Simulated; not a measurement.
Seebeck coefficient (μV/K, mean over directions) of n-type CsCl (Pm-3m) against carrier density, the program with PBEsol, rigid bands. Computed gap 5.23 eV; densities at which minority carriers matter at this gap, or further valleys turn the trend, are left out. Conductivity mass 0.57 mₑ (harmonic mean over directions), N_c = 3.2e19 cm⁻³ at 300 K.

| electron density | 300 K | 500 K |
|---|---|---|
| 1e16 cm⁻³ | -914 | (withheld) |
| 1e17 cm⁻³ | -715 | (withheld) |
| 1e18 cm⁻³ | -517 | -583 |
| 3e18 cm⁻³ | -423 | -489 |
| 1e19 cm⁻³ | -321 | -386 |
| 3e19 cm⁻³ | -230 | (withheld) |
| 1e20 cm⁻³ | -141 | -196 |
| 3e20 cm⁻³ | -77 | -119 |
| 1e21 cm⁻³ | -36 | -60 |

Question: Some entries are withheld; supply them.

Answer: 
- 1e16 cm⁻³, 500 K: -980
- 1e17 cm⁻³, 500 K: -781
- 3e19 cm⁻³, 500 K: -293

Rigid bands with a gap fixed in temperature, one relaxation time for all states, no polarons or phonon drag, and whether or not such doping can be reached. Spin-orbit coupling is left out.
